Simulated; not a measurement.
Starting geometry of a relaxation of a model of amorphous In$_{9}$Ga$_{9}$Zn$_{9}$O$_{37}$, as a relaxation without the moments of this run left it. It is a model cell: composition and starting density were chosen by hand, and all elements were melted together. Formal charges leave 2 holes over.

```
Ga9In9Zn9O37
1.0
    9.13931     0.21367     0.04312
    0.21367     9.29635    -0.08245
    0.04312    -0.08245     9.40596
In Ga Zn O
9 9 9 37
Direct
  0.23737   0.68243   0.95446
  0.34790   0.99962   0.71427
  0.62935   0.09371   0.43503
  0.90396   0.57277   0.73098
  0.98017   0.39771   0.03050
  0.41101   0.24007   0.14762
  0.53518   0.88730   0.08122
  0.98245   0.17971   0.65447
  0.25000   0.98435   0.35771
  0.22789   0.65869   0.59292
  0.00734   0.26403   0.34927
  0.57350   0.50922   0.05546
  0.38450   0.60953   0.29883
  0.31652   0.31745   0.50332
  0.68815   0.39725   0.52995
  0.68782   0.91488   0.73573
  0.68917   0.26436   0.85283
  0.90842   0.75935   0.06400
  0.58058   0.77006   0.47394
  0.78091   0.57881   0.27922
  0.13907   0.07137   0.03723
  0.94025   0.84502   0.46433
  0.80864   0.08759   0.13116
  0.23947   0.34114   0.82908
  0.50747   0.58616   0.76659
  0.08675   0.61483   0.31151
  0.03266   0.89199   0.79793
  0.23195   0.80573   0.73705
  0.08151   0.86490   0.01107
  0.43547   0.97629   0.49997
  0.34008   0.51907   0.48037
  0.33057   0.22524   0.68083
  0.73851   0.91223   0.52004
  0.81908   0.24851   0.00273
  0.85338   0.79680   0.77852
  0.23935   0.75860   0.40029
  0.00495   0.11346   0.21459
  0.02454   0.64833   0.55591
  0.76382   0.56526   0.07414
  0.53444   0.74371   0.27415
  0.91849   0.74678   0.26793
  0.49911   0.44264   0.22446
  0.28216   0.21297   0.33349
  0.33046   0.00106   0.13322
  0.52788   0.98638   0.85824
  0.97488   0.43847   0.25511
  0.12391   0.07567   0.81569
  0.76043   0.11753   0.72957
  0.20287   0.28195   0.02460
  0.29663   0.53676   0.77252
  0.71752   0.57809   0.46951
  0.82348   0.24715   0.46305
  0.76171   0.90039   0.04616
  0.06565   0.00359   0.51192
  0.52172   0.33814   0.95192
  0.69509   0.44466   0.73400
  0.53077   0.28868   0.50025
  0.60389   0.09828   0.21181
  0.47771   0.67448   0.97395
  0.09959   0.31907   0.51656
  0.55800   0.75881   0.67526
  0.01116   0.60914   0.94789
  0.00137   0.37010   0.79124
  0.23820   0.59298   0.16049
```

All values below come from PBE, scalar-relativistic without spin-orbit coupling (plane waves to 420 eV, PAW). Sampling: the zone centre alone; Fermi-Dirac width 0.01 eV; collinear spin, started from moments on atoms (at the end a net moment of 0.3 μB, with unpaired spins of both signs, a broken-symmetry state; no other order was tried). One k-point is coarse where levels lie close to the Fermi energy, as here: forces can move by some tenths of an eV/Å on a denser mesh. The cell may change its volume and shape.

Neighbours within In-In 3.12 Å, In-Ga 2.90 Å, In-Zn 2.90 Å, In-O 2.62 Å, Ga-Ga 2.68 Å, Ga-Zn 2.68 Å, Ga-O 2.42 Å, Zn-Zn 2.68 Å, Zn-O 2.44 Å, O-O 1.58 Å count as bonded. Two cations that share two anions don't count as bonded, nor two that share one unless they lie closer than In-In 3.04 Å, In-Ga 2.82 Å, In-Zn 2.82 Å, Ga-Ga 2.61 Å, Ga-Zn 2.61 Å, Zn-Zn 2.61 Å.

Question: What does the relaxation do?

Answer: The energy falls by 0 meV/atom in 9 steps, and the largest force component goes from 0.14 to 0.020 eV/Å. Self-consistency was reached. The volume changes by +0.2 %, to 799.9 Å³ (the energy change holds a step of up to some meV/atom where a fresh plane-wave basis is taken at the new cell). Stress components of up to 0.0 GPa stay. Mean coordination at one set of cut-offs (metal atoms count anions alone where O, N, F or Cl are present): In 5.56 to 5.56, Ga 4.56 to 4.56, Zn 4.33 to 4.33, O 3.51 to 3.51.

Question: Which 6 atoms move most, and how (Å, apart from the cell's own change and a common shift)?

Answer: 
| atom | dx | dy | dz |
|---|---|---|---|
| O57 | -0.03 | -0.01 | 0.13 |
| O47 | 0.06 | 0.01 | -0.02 |
| O43 | 0.06 | -0.02 | 0.01 |
| Ga17 | 0.05 | 0.02 | 0.02 |
| O51 | -0.06 | 0.01 | -0.01 |
| O32 | -0.05 | -0.03 | -0.02 |
